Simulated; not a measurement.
```yaml
crystal:
  lattice:
    - [16.50000, 0.00000, 0.00000]
    - [0.00000, 16.50000, 0.00000]
    - [0.00000, 0.00000, 4.21274]
  atoms:
    - { symbol: Ru, position: [0.34330, 0.52399, 0.00000] }
    - { symbol: Ru, position: [0.34209, 0.61496, 0.50000] }
    - { symbol: Ru, position: [0.42181, 0.38799, 0.00000] }
    - { symbol: Ru, position: [0.41498, 0.47470, 0.50000] }
    - { symbol: Ru, position: [0.42149, 0.65941, 0.00000] }
    - { symbol: Ru, position: [0.50000, 0.34145, 0.50000] }
    - { symbol: Ru, position: [0.50000, 0.52379, 0.00000] }
    - { symbol: Ru, position: [0.50000, 0.62197, 0.50000] }
    - { symbol: Ru, position: [0.57819, 0.38799, 0.00000] }
    - { symbol: Ru, position: [0.58502, 0.47470, 0.50000] }
    - { symbol: Ru, position: [0.57851, 0.65941, 0.00000] }
    - { symbol: Ru, position: [0.65670, 0.52399, 0.00000] }
    - { symbol: Ru, position: [0.65791, 0.61496, 0.50000] }
```

Computed with PBE (plane waves to 420 eV, PAW). Mesh 1×1×14. No spin polarisation, so a magnetic state wasn't tested. Isolated but for its images some 11 Å away. A model structure. Only distortions within the start's symmetry and period were free. Buckling under compression is shut out by symmetry and the short period.

Say what this body is, and give its properties.

Bare Ru wire along [0001], 13 atoms a period. An idealised model, cut from the bulk lattice.
| Property | Result |
|---|---|
| largest distance between nuclei across the axis | 5.40 Å |
| energy over the bulk Ru | +1599 meV/atom |
| PBE gap | none (under 0.01 eV) |
| work function (PBE) | 4.40 eV |
| axial stiffness dF/dε | 87 nN |
